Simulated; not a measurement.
## Step by step: energy of one form of C over another

Subject: the energy of one form of C over another. The value is E(A) − E(B), in meV per atom.

A: C (P4₂/mmc), 6 atoms in the cell; this is a structure built by hand that this text hasn't matched to a measured one.
```
CELL_PARAMETERS angstrom
      2.59510     0.00000     0.00000
      0.00000     2.59510     0.00000
      0.00000     0.00000     5.98688
ATOMIC_POSITIONS crystal
  C  0.00000 0.00000 0.75000
  C  0.00000 0.00000 0.25000
  C  0.50000 0.00000 0.88834
  C  0.50000 0.00000 0.11166
  C  0.00000 0.50000 0.38834
  C  0.00000 0.50000 0.61166
```

B: C (graphite, P6₃/mmc), 4 atoms in the cell. Conventional cell: a = b = 2.465 Å, c = 6.742 Å, α = β = 90.00°, γ = 120.00°.

The program with PAW potentials; structures come from PBE+D3(BJ) relaxations, nuclei static, no net charge. The program runs with its default PAW set. Other levels take these structures. The lattices are those relaxed with PBE+D3(BJ), so at other levels the solids can be strained. A dispersion term (D3(BJ), or D4 for r2SCAN) was computed beside these levels and is taken off wherever the name lacks it. No phonons were computed, so the higher form may be unstable once its symmetry is let go.

Total energies of the cells in eV, at zero smearing width. They compare only within one column; the weights balance every element.

| cell | atoms | weight | PBE |
|---|---|---|---|
| A: C (P4₂/mmc) | 6 | +1 | -1502.10693 |
| B: C (graphite) | 4 | −3/2 | -1003.71719 |

PBE: (-1502.10693) − 3/2 × (-1003.71719) = 3.469 eV; dividing by 6 atoms gives 578 meV/atom.

What follows from the PBE value: Against the thermal energy at 300 K, k_BT = 25.9 meV, the difference of 578.1 meV per atom is 22 k_BT. To turn the order at 1000 K, where k_BT = 86.2 meV, the higher one would need 6.7 k_B per atom more entropy.
